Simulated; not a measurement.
Take Sn (space group I4_1/amd, No. 141; a = 5.833 Å, c = 3.158 Å) as the base.

It is then changed as follows: full substitution Sn → C, then cell and atoms are relaxed, which takes the carbon from the β-Sn structure into diamond (Fd-3m, a = 3.554 Å).

Levels (PAW, earlier PAW set): PBEsol (420 eV, no SOC); r2SCAN (500 eV, no spin-orbit coupling); HSE06 (420 eV, scalar-relativistic without spin-orbit coupling); PBEsol+SOC (420 eV, spin-orbit coupling included); HSE06+SOC (420 eV, spin-orbit coupling included).

One geometry, relaxed with PBEsol, under each level:

Notes on the quantities. hole mass: degenerate bands, along [100].

The valence-band top lists the three highest levels at Γ (Kramers pairs under SOC), from the VBM.

| level | band gap | lowest conduction level above the VBM at special points | valence-band top at Γ | electron mass | hole mass | pressure |
|---|---|---|---|---|---|---|
| PBEsol | 4.04 eV | X 4.63 eV; U 5.56 eV; K 5.56 eV; Γ 5.57 eV | 0.00, 0.00, 0.00 eV | 1.6 mₑ along k, 0.29 mₑ across (off the special points) | 0.29, 0.29, 0.52 mₑ (at Γ) | 0.00 GPa |
| r2SCAN | 4.38 eV | X 5.05 eV; U 6.02 eV; K 6.02 eV; Γ 5.91 eV | – | 1.6 mₑ along k, 0.27 mₑ across (off the special points) | 0.28, 0.28, 0.47 mₑ (at Γ) | 2.54 GPa |
| HSE06 | (withheld) | (withheld) | – | – | – | – |
| PBEsol+SOC | 4.03 eV | X 4.63 eV; U 5.56 eV; K 5.56 eV; Γ 5.56 eV | 0.00, 0.00, -0.01 eV | 1.6 mₑ along k, 0.29 mₑ across (off the special points) | 0.29, 0.41 mₑ (at Γ) | 0.00 GPa |
| HSE06+SOC | (withheld) | (withheld) | (withheld) | – | – | – |

### Question
Give the withheld HSE06 and HSE06+SOC results.

### Answer

- HSE06, band gap: 5.32 eV
- HSE06, lowest conduction level above the VBM at special points: X 5.94 eV; U 6.93 eV; K 6.93 eV; Γ 7.01 eV
- HSE06+SOC, band gap: 5.31 eV
- HSE06+SOC, lowest conduction level above the VBM at special points: X 5.94 eV; U 6.93 eV; K 6.93 eV; Γ 7.00 eV
- HSE06+SOC, valence-band top at Γ: 0.00, 0.00, -0.01 eV

Single points use the geometry relaxed with PBEsol. Their cutoffs differ, which shifts pressures a little. HSE06 gaps are upper bounds (no full band path). Differences between runs with and without spin-orbit coupling are approximate. Masses are band curvatures over ±0.01 Å⁻¹ around the edge. Along k means along the line from Γ to the band edge. Stability against distortions was not tested. The results for C are those of diamond, not of carbon in the parent's β-Sn structure. k-point labels follow each cell's own Brillouin zone.
